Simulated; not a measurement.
A periodic model of molten carbon (C64): The frame is taken from the liquid, at a set temperature of 4500 K (mean kinetic temperature of the stretch 4512 K), run with the CHGNet potential and a short-range wall. The volume is set by the preparation, not predicted. It is a model cell: composition and starting density were chosen by hand, and all elements were melted together. The stretch lasted under a few ps.

```
C
1.0
    8.59977     0.00000     0.00000
    0.00000     8.59977     0.00000
    0.00000     0.00000     8.59977
C
64
Direct
  0.51008   0.25895   0.78632
  0.81213   0.73509   0.91941
  0.64631   0.88757   0.13283
  0.61684   0.81583   0.83795
  0.86376   0.45840   0.70441
  0.47448   0.10669   0.77537
  0.51952   0.29933   0.38864
  0.10645   0.25232   0.46711
  0.22359   0.64165   0.16191
  0.98846   0.00880   0.38539
  0.77549   0.41425   0.88642
  0.87108   0.15087   0.71258
  0.26855   0.24016   0.91278
  0.00967   0.75492   0.31825
  0.09627   0.62483   0.63989
  0.81988   0.01241   0.65045
  0.15007   0.93994   0.14876
  0.47343   0.97492   0.75163
  0.40314   0.21509   0.36878
  0.81742   0.19860   0.20505
  0.01263   0.01860   0.22659
  0.97791   0.14477   0.46099
  0.60976   0.22431   0.02606
  0.27919   0.24372   0.46765
  0.04375   0.22220   0.62903
  0.93820   0.59589   0.61067
  0.70810   0.13140   0.09373
  0.11470   0.77611   0.20405
  0.80373   0.30094   0.32968
  0.73076   0.51974   0.60990
  0.59360   0.75955   0.26237
  0.70406   0.82594   0.99007
  0.00331   0.47343   0.28787
  0.42161   0.44223   0.48562
  0.62126   0.30625   0.90763
  0.74898   0.55481   0.95483
  0.28596   0.95648   0.03311
  0.27149   0.38242   0.54705
  0.58263   0.57741   0.02369
  0.10163   0.23729   0.13594
  0.47292   0.70632   0.89128
  0.33877   0.31364   0.81029
  0.41282   0.58653   0.44382
  0.16445   0.49232   0.19237
  0.03745   0.61655   0.36420
  0.73489   0.99504   0.07546
  0.96094   0.87016   0.45537
  0.76997   0.69989   0.61442
  0.36299   0.81015   0.97486
  0.65239   0.33781   0.43782
  0.82896   0.90217   0.53799
  0.97927   0.15524   0.15448
  0.33944   0.68677   0.09631
  0.44025   0.87867   0.58709
  0.22196   0.58284   0.70622
  0.52358   0.62042   0.16187
  0.77572   0.71962   0.75730
  0.23267   0.42845   0.71202
  0.46735   0.69967   0.60253
  0.55282   0.62579   0.31913
  0.20014   0.34225   0.12697
  0.32426   0.63605   0.60503
  0.60506   0.41690   0.57455
  0.24094   0.10369   0.94655
```

Computed with PBE, scalar-relativistic without spin-orbit coupling (plane waves to 420 eV, PAW). Sampling: one k-point at (1/4, 1/4, 1/4); Fermi-Dirac width 0.1 eV; no spin polarisation.

Task: What static pressure (without the ions' kinetic part) does the frame have on this sampling and cutoff?

Result: 13.48 GPa

Task: Which atoms bear the largest forces, and how large is the r.m.s. force component?

Result: C18 (15.76 eV/Å along [0.01, -0.92, -0.40]), C57 (13.45 eV/Å along [-0.27, 0.47, 0.84]), C27 (13.32 eV/Å along [0.02, 0.95, 0.30]), C46 (12.22 eV/Å along [0.18, -0.97, -0.18]), C53 (11.87 eV/Å along [0.93, 0.24, -0.27]), C9 (11.58 eV/Å along [-0.91, -0.14, 0.39]), C45 (10.88 eV/Å along [-0.37, -0.90, 0.22]), C58 (10.58 eV/Å along [0.37, -0.93, -0.05]). The r.m.s. component is 3.93 eV/Å.
